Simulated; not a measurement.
Start of a relaxation of GaAs/GaAs0.75P0.25 zinc blende (001) superlattice on GaP (the alloy is one fixed pattern in a 16-atom cell, repeated, and so ordered):

```yaml
crystal:
  lattice:
    - [7.78778, 0.00000, 0.00000]
    - [0.00000, 7.78778, 0.00000]
    - [0.00000, 0.00000, 35.16949]
  atoms:
    - { symbol: Ga, position: [0.00000, 0.00000, 0.00000] }
    - { symbol: Ga, position: [0.00000, 0.50000, 0.00000] }
    - { symbol: Ga, position: [0.50000, 0.00000, 0.00000] }
    - { symbol: Ga, position: [0.50000, 0.50000, 0.00000] }
    - { symbol: As, position: [0.25000, 0.00000, 0.04203] }
    - { symbol: As, position: [0.25000, 0.50000, 0.04203] }
    - { symbol: As, position: [0.75000, 0.00000, 0.04203] }
    - { symbol: As, position: [0.75000, 0.50000, 0.04203] }
    - { symbol: Ga, position: [0.25000, 0.25000, 0.08406] }
    - { symbol: Ga, position: [0.25000, 0.75000, 0.08406] }
    - { symbol: Ga, position: [0.75000, 0.25000, 0.08406] }
    - { symbol: Ga, position: [0.75000, 0.75000, 0.08406] }
    - { symbol: As, position: [0.00000, 0.25000, 0.12609] }
    - { symbol: As, position: [0.00000, 0.75000, 0.12609] }
    - { symbol: As, position: [0.50000, 0.25000, 0.12609] }
    - { symbol: As, position: [0.50000, 0.75000, 0.12609] }
    - { symbol: Ga, position: [0.00000, 0.00000, 0.16812] }
    - { symbol: Ga, position: [0.00000, 0.50000, 0.16812] }
    - { symbol: Ga, position: [0.50000, 0.00000, 0.16812] }
    - { symbol: Ga, position: [0.50000, 0.50000, 0.16812] }
    - { symbol: As, position: [0.25000, 0.00000, 0.21014] }
    - { symbol: As, position: [0.25000, 0.50000, 0.21014] }
    - { symbol: As, position: [0.75000, 0.00000, 0.21014] }
    - { symbol: As, position: [0.75000, 0.50000, 0.21014] }
    - { symbol: Ga, position: [0.25000, 0.25000, 0.25217] }
    - { symbol: Ga, position: [0.25000, 0.75000, 0.25217] }
    - { symbol: Ga, position: [0.75000, 0.25000, 0.25217] }
    - { symbol: Ga, position: [0.75000, 0.75000, 0.25217] }
    - { symbol: As, position: [0.00000, 0.25000, 0.29420] }
    - { symbol: As, position: [0.00000, 0.75000, 0.29420] }
    - { symbol: As, position: [0.50000, 0.25000, 0.29420] }
    - { symbol: As, position: [0.50000, 0.75000, 0.29420] }
    - { symbol: Ga, position: [0.00000, 0.00000, 0.33623] }
    - { symbol: Ga, position: [0.00000, 0.50000, 0.33623] }
    - { symbol: Ga, position: [0.50000, 0.00000, 0.33623] }
    - { symbol: Ga, position: [0.50000, 0.50000, 0.33623] }
    - { symbol: As, position: [0.25000, 0.00000, 0.37826] }
    - { symbol: As, position: [0.25000, 0.50000, 0.37826] }
    - { symbol: As, position: [0.75000, 0.00000, 0.37826] }
    - { symbol: As, position: [0.75000, 0.50000, 0.37826] }
    - { symbol: Ga, position: [0.25000, 0.25000, 0.42029] }
    - { symbol: Ga, position: [0.25000, 0.75000, 0.42029] }
    - { symbol: Ga, position: [0.75000, 0.25000, 0.42029] }
    - { symbol: Ga, position: [0.75000, 0.75000, 0.42029] }
    - { symbol: As, position: [0.00000, 0.25000, 0.46232] }
    - { symbol: As, position: [0.00000, 0.75000, 0.46232] }
    - { symbol: As, position: [0.50000, 0.25000, 0.46232] }
    - { symbol: As, position: [0.50000, 0.75000, 0.46232] }
    - { symbol: Ga, position: [0.00000, 0.00000, 0.50435] }
    - { symbol: Ga, position: [0.00000, 0.50000, 0.50435] }
    - { symbol: Ga, position: [0.50000, 0.00000, 0.50435] }
    - { symbol: Ga, position: [0.50000, 0.50000, 0.50435] }
    - { symbol: P, position: [0.25000, 0.00000, 0.54565] }
    - { symbol: As, position: [0.25000, 0.50000, 0.54565] }
    - { symbol: As, position: [0.75000, 0.00000, 0.54565] }
    - { symbol: As, position: [0.75000, 0.50000, 0.54565] }
    - { symbol: Ga, position: [0.25000, 0.25000, 0.58696] }
    - { symbol: Ga, position: [0.25000, 0.75000, 0.58696] }
    - { symbol: Ga, position: [0.75000, 0.25000, 0.58696] }
    - { symbol: Ga, position: [0.75000, 0.75000, 0.58696] }
    - { symbol: As, position: [0.00000, 0.25000, 0.62826] }
    - { symbol: As, position: [0.00000, 0.75000, 0.62826] }
    - { symbol: As, position: [0.50000, 0.25000, 0.62826] }
    - { symbol: P, position: [0.50000, 0.75000, 0.62826] }
    - { symbol: Ga, position: [0.00000, 0.00000, 0.66956] }
    - { symbol: Ga, position: [0.00000, 0.50000, 0.66956] }
    - { symbol: Ga, position: [0.50000, 0.00000, 0.66956] }
    - { symbol: Ga, position: [0.50000, 0.50000, 0.66956] }
    - { symbol: P, position: [0.25000, 0.00000, 0.71087] }
    - { symbol: As, position: [0.25000, 0.50000, 0.71087] }
    - { symbol: As, position: [0.75000, 0.00000, 0.71087] }
    - { symbol: As, position: [0.75000, 0.50000, 0.71087] }
    - { symbol: Ga, position: [0.25000, 0.25000, 0.75217] }
    - { symbol: Ga, position: [0.25000, 0.75000, 0.75217] }
    - { symbol: Ga, position: [0.75000, 0.25000, 0.75217] }
    - { symbol: Ga, position: [0.75000, 0.75000, 0.75217] }
    - { symbol: As, position: [0.00000, 0.25000, 0.79348] }
    - { symbol: As, position: [0.00000, 0.75000, 0.79348] }
    - { symbol: As, position: [0.50000, 0.25000, 0.79348] }
    - { symbol: P, position: [0.50000, 0.75000, 0.79348] }
    - { symbol: Ga, position: [0.00000, 0.00000, 0.83478] }
    - { symbol: Ga, position: [0.00000, 0.50000, 0.83478] }
    - { symbol: Ga, position: [0.50000, 0.00000, 0.83478] }
    - { symbol: Ga, position: [0.50000, 0.50000, 0.83478] }
    - { symbol: P, position: [0.25000, 0.00000, 0.87609] }
    - { symbol: As, position: [0.25000, 0.50000, 0.87609] }
    - { symbol: As, position: [0.75000, 0.00000, 0.87609] }
    - { symbol: As, position: [0.75000, 0.50000, 0.87609] }
    - { symbol: Ga, position: [0.25000, 0.25000, 0.91739] }
    - { symbol: Ga, position: [0.25000, 0.75000, 0.91739] }
    - { symbol: Ga, position: [0.75000, 0.25000, 0.91739] }
    - { symbol: Ga, position: [0.75000, 0.75000, 0.91739] }
    - { symbol: As, position: [0.00000, 0.25000, 0.95870] }
    - { symbol: As, position: [0.00000, 0.75000, 0.95870] }
    - { symbol: As, position: [0.50000, 0.25000, 0.95870] }
    - { symbol: P, position: [0.50000, 0.75000, 0.95870] }
```

All values below come from PBE (plane waves to 420 eV, PAW). Spin–orbit coupling is left out. Its k-point mesh 4×4×1, Fermi–Dirac width 0.01 eV.

Held fixed: cell quantities a, b, angles; free forces relaxed under 0.025 eV/Å.

**Question.** What does it relax into, and how much energy is released?

**Answer.** The energy falls by 0.430 eV, and the end has space group C2, which the start had and the run cannot lower.

```yaml
crystal:
  lattice:
    - [7.78778, 0.00000, 0.00000]
    - [0.00000, 7.78778, 0.00000]
    - [0.00000, 0.00000, 35.29522]
  atoms:
    - { symbol: Ga, position: [0.99993, 0.00030, 0.00053] }
    - { symbol: Ga, position: [0.00161, 0.49965, 0.00010] }
    - { symbol: Ga, position: [0.49999, 0.99393, 0.99945] }
    - { symbol: Ga, position: [0.49837, 0.50625, 0.99902] }
    - { symbol: As, position: [0.25122, 0.99900, 0.04201] }
    - { symbol: As, position: [0.25126, 0.50103, 0.04202] }
    - { symbol: As, position: [0.74870, 0.99901, 0.04197] }
    - { symbol: As, position: [0.74877, 0.50105, 0.04135] }
    - { symbol: Ga, position: [0.25164, 0.25002, 0.08379] }
    - { symbol: Ga, position: [0.24994, 0.75001, 0.08422] }
    - { symbol: Ga, position: [0.74835, 0.25065, 0.08357] }
    - { symbol: Ga, position: [0.75003, 0.74939, 0.08400] }
    - { symbol: As, position: [0.99973, 0.25019, 0.12547] }
    - { symbol: As, position: [0.99972, 0.74982, 0.12610] }
    - { symbol: As, position: [0.50026, 0.25019, 0.12615] }
    - { symbol: As, position: [0.50025, 0.74983, 0.12614] }
    - { symbol: Ga, position: [0.99988, 0.00064, 0.16790] }
    - { symbol: Ga, position: [0.99994, 0.49937, 0.16795] }
    - { symbol: Ga, position: [0.50011, 0.00000, 0.16812] }
    - { symbol: Ga, position: [0.50005, 0.50001, 0.16817] }
    - { symbol: As, position: [0.24973, 0.00018, 0.21010] }
    - { symbol: As, position: [0.24973, 0.49982, 0.21010] }
    - { symbol: As, position: [0.75026, 0.00018, 0.21010] }
    - { symbol: As, position: [0.75026, 0.49982, 0.21010] }
    - { symbol: Ga, position: [0.24994, 0.25012, 0.25222] }
    - { symbol: Ga, position: [0.24988, 0.74988, 0.25217] }
    - { symbol: Ga, position: [0.75006, 0.25006, 0.25217] }
    - { symbol: Ga, position: [0.75012, 0.74994, 0.25212] }
    - { symbol: As, position: [0.99982, 0.25026, 0.29424] }
    - { symbol: As, position: [0.99982, 0.74973, 0.29424] }
    - { symbol: As, position: [0.50018, 0.25026, 0.29424] }
    - { symbol: As, position: [0.50018, 0.74973, 0.29424] }
    - { symbol: Ga, position: [0.00001, 0.00005, 0.33617] }
    - { symbol: Ga, position: [0.99937, 0.49994, 0.33640] }
    - { symbol: Ga, position: [0.50000, 0.00011, 0.33622] }
    - { symbol: Ga, position: [0.50064, 0.49988, 0.33645] }
    - { symbol: As, position: [0.24983, 0.00025, 0.37821] }
    - { symbol: As, position: [0.24982, 0.49972, 0.37825] }
    - { symbol: As, position: [0.75019, 0.00026, 0.37819] }
    - { symbol: As, position: [0.75019, 0.49973, 0.37887] }
    - { symbol: Ga, position: [0.24939, 0.25003, 0.42035] }
    - { symbol: Ga, position: [0.25001, 0.74994, 0.42012] }
    - { symbol: Ga, position: [0.75065, 0.24835, 0.42078] }
    - { symbol: Ga, position: [0.75002, 0.75164, 0.42055] }
    - { symbol: As, position: [0.00105, 0.24877, 0.46299] }
    - { symbol: As, position: [0.00103, 0.75126, 0.46232] }
    - { symbol: As, position: [0.49901, 0.24870, 0.46237] }
    - { symbol: As, position: [0.49900, 0.75122, 0.46233] }
    - { symbol: Ga, position: [0.00625, 0.99837, 0.50532] }
    - { symbol: Ga, position: [0.99965, 0.50161, 0.50425] }
    - { symbol: Ga, position: [0.49393, 0.99999, 0.50490] }
    - { symbol: Ga, position: [0.50030, 0.49993, 0.50382] }
    - { symbol: P, position: [0.25112, 0.99874, 0.54569] }
    - { symbol: As, position: [0.25097, 0.50109, 0.54572] }
    - { symbol: As, position: [0.74909, 0.99880, 0.54562] }
    - { symbol: As, position: [0.74895, 0.50126, 0.54632] }
    - { symbol: Ga, position: [0.24983, 0.24389, 0.58574] }
    - { symbol: Ga, position: [0.25582, 0.75591, 0.58680] }
    - { symbol: Ga, position: [0.75040, 0.24814, 0.58744] }
    - { symbol: Ga, position: [0.74370, 0.75202, 0.58849] }
    - { symbol: As, position: [0.00259, 0.24755, 0.62887] }
    - { symbol: As, position: [0.00217, 0.75236, 0.62817] }
    - { symbol: As, position: [0.49761, 0.24785, 0.62828] }
    - { symbol: P, position: [0.49736, 0.75256, 0.62820] }
    - { symbol: Ga, position: [0.00636, 0.99798, 0.67126] }
    - { symbol: Ga, position: [0.00123, 0.50184, 0.66973] }
    - { symbol: Ga, position: [0.49402, 0.99414, 0.66956] }
    - { symbol: Ga, position: [0.49848, 0.50627, 0.66803] }
    - { symbol: P, position: [0.25261, 0.99744, 0.71091] }
    - { symbol: As, position: [0.25240, 0.50217, 0.71099] }
    - { symbol: As, position: [0.74776, 0.99767, 0.71082] }
    - { symbol: As, position: [0.74741, 0.50250, 0.71091] }
    - { symbol: Ga, position: [0.25152, 0.24364, 0.75064] }
    - { symbol: Ga, position: [0.25598, 0.75598, 0.75217] }
    - { symbol: Ga, position: [0.74874, 0.24874, 0.75217] }
    - { symbol: Ga, position: [0.74364, 0.75152, 0.75370] }
    - { symbol: As, position: [0.00250, 0.24741, 0.79343] }
    - { symbol: As, position: [0.00217, 0.75240, 0.79335] }
    - { symbol: As, position: [0.49767, 0.24776, 0.79352] }
    - { symbol: P, position: [0.49744, 0.75261, 0.79344] }
    - { symbol: Ga, position: [0.00627, 0.99848, 0.83632] }
    - { symbol: Ga, position: [0.00184, 0.50123, 0.83461] }
    - { symbol: Ga, position: [0.49414, 0.99402, 0.83479] }
    - { symbol: Ga, position: [0.49798, 0.50636, 0.83309] }
    - { symbol: P, position: [0.25256, 0.99736, 0.87614] }
    - { symbol: As, position: [0.25236, 0.50217, 0.87617] }
    - { symbol: As, position: [0.74785, 0.99761, 0.87607] }
    - { symbol: As, position: [0.74755, 0.50259, 0.87548] }
    - { symbol: Ga, position: [0.25202, 0.24370, 0.91586] }
    - { symbol: Ga, position: [0.25591, 0.75582, 0.91754] }
    - { symbol: Ga, position: [0.74814, 0.25040, 0.91691] }
    - { symbol: Ga, position: [0.74389, 0.74983, 0.91861] }
    - { symbol: As, position: [0.00126, 0.24895, 0.95802] }
    - { symbol: As, position: [0.00109, 0.75097, 0.95862] }
    - { symbol: As, position: [0.49880, 0.24909, 0.95873] }
    - { symbol: P, position: [0.49874, 0.75112, 0.95866] }
```
